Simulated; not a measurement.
Base system: PdPbF4 (space group I4/mcm, No. 140; a = 5.8903 Å, c = 10.7038 Å; a cell from a computed database, its experimental status unchecked).

Level of theory: plane-wave PAW DFT at the PBEsol level (unnamed code 420 eV), scalar-relativistic without spin-orbit coupling.

Before the change:

- Smallest direct gap = 1.10 eV
- Shortest interatomic distance = 1.976 Å
- Gap character = indirect, M → Γ

Now apply this change: full substitution Pd → Ni, then cell and atoms are relaxed.

**Question.** What happens to the smallest direct gap?

**Answer.** The smallest direct gap falls by 0.737 eV to 0.37 eV.

**Question.** What does the calculation give for the shortest interatomic distance after the change?

**Answer.** The shortest interatomic distance drops by 0.1587 Å to 1.818 Å.

**Question.** Estimate the effect on the gap character.

**Answer.** The gap character remains indirect, M → Γ.

Spin-orbit coupling, missing from the scalar runs, can matter with Pb. Stability against distortions was not tested. As relaxed here, NiPbF4 is a hypothetical phase, not in the database extracts checked. Starting moments died away, wholly or in part, for Pd → Ni; another magnetic solution may exist. No Hubbard U is applied. The final runs are not spin-polarised.
